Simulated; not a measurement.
**Element substitutions in Rb2LiAsF6**

Base system: Rb2LiAsF6 (space group Fm-3m, No. 225; a = 8.356 Å; a cell from a computed database, its experimental status unchecked).

Each row replaces one element on all its sites; cell and atoms are relaxed.

The values are results of PBEsol, scalar-relativistic without spin-orbit coupling, not measurements.

Q: Only one of these keeps a band gap. Which?
(A) As → Re
(B) As → Ge
(C) Rb → H

A: C, Rb → H. Computed: As → Re: zero; Rb → H: 1.88 eV; As → Ge: zero

The magnetic state is the one reached from the starting moments; the real material's order can differ, and small cells can't hold many antiferromagnetic ones. Spin-orbit coupling, missing from the scalar runs, can matter with Re. Stability against distortions was not tested. As relaxed here, Rb2LiReF6, LiAsH2F6 and Rb2LiGeF6 are hypothetical phases, not in the database extracts checked. No Hubbard U is applied, and correlation can decide whether such a compound is a metal. Where the two band edges lie in opposite spin channels, the gap is a spin-flip gap. Spin-polarised in the final run: Rb2LiReF6 and LiAsH2F6; the other runs are not. An odd electron count without spin: Rb2LiGeF6.
